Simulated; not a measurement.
## CdSe: response to strain

Consider CdSe in the wurtzite structure (space group P6_3mc, No. 186; a = 4.3019 Å, c = 7.0210 Å). Axes: x lies along a and z along c of the hexagonal cell.

Strains are applied to the cell and any free atomic positions relax.

Method: plane-wave PAW DFT at the PBEsol level (unnamed code 420 eV), no spin-orbit coupling.

Candidates:
(a) uniaxial strain ε_zz = +1.80 %
(b) uniaxial strain ε_zz = +2.40 %
(c) uniaxial strain ε_zz = +0.60 %
(d) uniaxial strain ε_zz = +3.00 %

Notes on the quantities. energy relative to the base: free energy F.

Q: Order them by energy relative to the base, highest first.

A: (d) uniaxial strain ε_zz = +3.00 % (+6.3 meV/atom), (b) uniaxial strain ε_zz = +2.40 % (+4.1 meV/atom), (a) uniaxial strain ε_zz = +1.80 % (+2.3 meV/atom), (c) uniaxial strain ε_zz = +0.60 % (+0.3 meV/atom)

Stability against distortions was not tested.
